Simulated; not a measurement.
Output of an unnamed-code run (abridged):

```
WARN the atoms were moved onto the symmetric positions of the space group found under crystal.symmetry.tolerance 1.0e-5 (fractional …
WARN basis.ecutwfc = 420 eV, the default
WARN dft: RAYON_NUM_THREADS=1 ignored (pool sized by the plan → 1); use --threads N
Pseudopotentials: kind: paw
Pseudopotential: Nb, paw, valence charge 13
Pseudopotential: As, paw, valence charge 15
Pseudopotential: C, paw, valence charge 4
Crystal: 8 atoms, lattice volume = 113.180 Å³
Basis set: ecut = 420 eV, 2259 PW (Γ)
Bands: 54, of which v1, the nominal top of the filled ones, is band 45 counted from 1 (44 counted from 0)
Symmetry: 24 space group operations
Space group: P63/mmc (ITA 194), of the structure as read, at distance tolerance 4.8e-5 Å
k-points: 20 of 128
PAW frozen core: Nb, regenerated for the run's functional, and the local potential with it
PAW frozen core: As, regenerated for the run's functional, and the local potential with it
PAW frozen core: C, regenerated for the run's functional, and the local potential with it
Initial density: superposition of atomic densities (chi_scale 0.1, normalization cell, long waves kept (reshape's long-wave potential 0.03 eV rms))
Initial wavefunctions: pseudopotential atomic-orbital guess
Eigensolver: davidson
Functional: x = slater, c = lda
SCF iter   1: F=—  HF=-27815.672903 eV  |F-HF|=—  |Δ(HF+E_count)|=         —  Δρ=1.05e-1  dr2=2.43e1  ethr=3.10e-3  ⟨swp⟩=5.7  Hψ=3996  notcnv=0
all-band conjugate gradients solve this SCF's bands
preconditioner: auto → Kerker (q_TF=auto, 2.626 Å⁻¹)
SCF iter   2: F=—  HF=-27810.828465 eV  |F-HF|=—  |Δ(HF+E_count)|=    4.84e0  Δρ=4.01e-2  dr2=4.05e0  ethr=3.10e-3  ⟨swp⟩=3.0  Hψ=1945  notcnv=0
SCF iter   3: F=—  HF=-27810.017115 eV  |F-HF|=—  |Δ(HF+E_count)|=   8.11e-1  Δρ=1.83e-2  dr2=8.44e-1  ethr=3.10e-3  ⟨swp⟩=2.1  Hψ=1584  notcnv=0
SCF iter   4: F=—  HF=-27809.822567 eV  |F-HF|=—  |Δ(HF+E_count)|=   1.95e-1  Δρ=2.80e-3  dr2=3.17e-2  ethr=9.37e-4  ⟨swp⟩=2.6  Hψ=1602  notcnv=0
SCF iter   5: F=—  HF=-27809.816178 eV  |F-HF|=—  |Δ(HF+E_count)|=   6.39e-3  Δρ=1.16e-3  dr2=4.86e-3  ethr=3.53e-5  ⟨swp⟩=2.0  Hψ=2021  notcnv=0
SCF iter   6: F=—  HF=-27809.813542 eV  |F-HF|=—  |Δ(HF+E_count)|=   2.64e-3  Δρ=5.79e-4  dr2=4.68e-4  ethr=5.40e-6  ⟨swp⟩=2.0  Hψ=1907  notcnv=0
SCF iter   7: F=—  HF=-27809.813422 eV  |F-HF|=—  |Δ(HF+E_count)|=   1.20e-4  Δρ=1.46e-4  dr2=2.73e-5  ethr=5.20e-7  ⟨swp⟩=2.0  Hψ=1912  notcnv=0
SCF iter   8: F=—  HF=-27809.813420 eV  |F-HF|=—  |Δ(HF+E_count)|=   2.42e-6  Δρ=2.66e-5  dr2=9.49e-7  ethr=3.03e-8  ⟨swp⟩=2.0  Hψ=1909  notcnv=0
SCF iter   9: F=-27809.813419 eV  HF=-27809.813419 eV  |F-HF|=2.08e-8  |Δ(HF+E_count)|=   1.79e-7  Δρ=5.37e-6  dr2=3.44e-8  ethr=1.11e-10  ⟨swp⟩=6.0  Hψ=4509  notcnv=0
SCF 1 converged in 9 iterations: F = -27809.813419 eV  dr2 = 3.44e-8
SCF converged after 9 iterations
Free energy (F): -27809.813419 eV
Harris-Foulkes:  -27809.813419 eV  (|F-HF|=2.08e-8)
Internal energy: -27809.705309 eV  (E = F + TS)
E sigma→0 (E₀):  -27809.759364 eV
Entropy (-TS):   -0.108111 eV (-13.514 meV/atom)
Fermi energy:    17.316115 eV
--- Per-component energies (eV) ---
  E_band       = -564.508929
  E_kinetic    = 1868.744408
  E_local      = -6016.754830  (includes V_loc(G=0)·N_el)
  E_nonlocal   = -337.183057
  E_hartree    = 2864.449192
  E_xc         = -899.109191
  E_vxc        = -1073.372289  (∫ρ·V_xc dr)
  E_paw        = -15942.874062  (= ΣΔE_a)
  E_vpaw       = -734.841472  (= ΣTr[D̂ρ^β])
  E_aug_tail   = 0.000145  (compensation charges beyond the density's cutoff)
  E_ewald      = -9352.956812
  E_core_change = 5.978898  (= ΣΔE_core)
  E_smearing   = -0.108111  (= −TS)
  E_closure    = 0.000000  (closes the sum)
  Σ components = -27809.813419   (vs F -27809.813419, Δ=0.00e0)
--- Forces (eV/Å), atoms counted from 1 ---
  atom   1  Nb     0.00000000     0.00000000     0.16543745
  atom   2  Nb    -0.00000000    -0.00000000    -0.16543745
  atom   3  Nb    -0.00000000    -0.00000000     0.16543745
  atom   4  Nb     0.00000000     0.00000000    -0.16543745
  atom   5  As    -0.00000000    -0.00000000     0.00000000
  atom   6  As    -0.00000000     0.00000000     0.00000000
  atom   7  C      0.00000000    -0.00000000    -0.00000000
  atom   8  C      0.00000000     0.00000000     0.00000000
  max |Σ_I F_I| component: 3.70e-17 eV/Å
--- Stress (GPa, compression-positive) ---
       -6.284724      -0.000000       0.000000
        0.000000      -6.284724       0.000000
        0.000000       0.000000      -4.186433
  P = ⅓ Tr σ = -5.5853 GPa (-55.853 kbar)
  The stress holds the Pulay correction. Without it, at fixed plane waves, as pw.x and ABINIT print it: P = -5.6643 GPa
--- Band table (eV; the first three rows and the last of 20) ---
  k-point 0: bands = ["-38.1433", "-38.1404", "-38.0237", "-38.0206", "-18.6006", "-18.6006", "-18.6006", "-18.6006", "-18.5911", "-18.5911", "-18.5910", "-18.5910", "-18.5747", "-18.5747", "-14.7108", "-14.6469", "-14.1182", "-14.1182", "-14.1127", [...]
  k-point 1: bands = ["-38.1419", "-38.1419", "-38.0221", "-38.0221", "-18.6006", "-18.6006", "-18.6006", "-18.6006", "-18.5910", "-18.5910", "-18.5910", "-18.5910", "-18.5747", "-18.5747", "-14.6807", "-14.6807", "-14.1155", "-14.1155", "-14.1155", [...]
  k-point 2: bands = ["-38.1337", "-38.1308", "-38.0220", "-38.0190", "-18.6008", "-18.6008", "-18.5986", "-18.5986", "-18.5924", "-18.5923", "-18.5916", "-18.5915", "-18.5740", "-18.5739", "-14.6900", "-14.6292", "-14.2320", "-14.2095", "-14.1444", [...]
  k-point 19: bands = ["-38.0478", "-38.0478", "-38.0311", "-38.0311", "-18.5988", "-18.5988", "-18.5970", "-18.5970", "-18.5968", "-18.5968", "-18.5907", "-18.5907", "-18.5692", "-18.5692", "-14.5714", "-14.5714", "-14.5401", "-14.5401", [...]
```

The structure:

```
CELL_PARAMETERS angstrom
      3.32535     0.00000     0.00000
     -1.66267     2.87983     0.00000
      0.00000     0.00000    11.81861
ATOMIC_POSITIONS crystal
  Nb 0.33333 0.66667 0.40533
  Nb 0.66667 0.33333 0.59467
  Nb 0.66667 0.33333 0.90533
  Nb 0.33333 0.66667 0.09467
  As 0.66667 0.33333 0.25000
  As 0.33333 0.66667 0.75000
  C  0.00000 0.00000 0.50000
  C  0.00000 0.00000 0.00000
```

Question: What input produced this log?

Answer: Other spellings and defaults could give the same log, and not every line can be read from it. The input that was run (DFT, LDA (PW92), plane waves, PAW files made with PBE):

Unnamed-code input:
```yaml
# Nb2AsC
crystal:
  lattice:
    - [3.32534600, 0.00000000, 0.00000000]
    - [-1.66267300, 2.87983400, 0.00000000]
    - [0.00000000, 0.00000000, 11.81860600]
  atoms:
    - { symbol: Nb, position: [0.33333300, 0.66666700, 0.40533000] }
    - { symbol: Nb, position: [0.66666700, 0.33333300, 0.59467000] }
    - { symbol: Nb, position: [0.66666700, 0.33333300, 0.90533000] }
    - { symbol: Nb, position: [0.33333300, 0.66666700, 0.09467000] }
    - { symbol: As, position: [0.66666700, 0.33333300, 0.25000000] }
    - { symbol: As, position: [0.33333300, 0.66666700, 0.75000000] }
    - { symbol: C, position: [0.00000000, 0.00000000, 0.50000000] }
    - { symbol: C, position: [0.00000000, 0.00000000, 0.00000000] }
kpoints:
  mp_grid: { grid: [8, 8, 2] }
hamiltonian:
  xc: lda
  pseudopotentials: { paw: { folder: ./paw }, kind: paw }
scf:
  occupations: { method: fermi_dirac, width: 0.1 }
output:
  forces: true
  eigenvalues: true
  stress: true
```

The starting cell comes from a database of computed structures (which also holds hypothetical and non-ambient phases and stackings), without a prior relaxation at this level. Its lattice was rescaled by a random factor within 2.5 % of one. Spin polarisation is off. With a pressure of about -6 GPa the cell is away from its equilibrium volume at this level. The unnamed code's pressure includes its estimate of the finite-basis (Pulay) stress.

The unnamed code is a program for electronic structure.
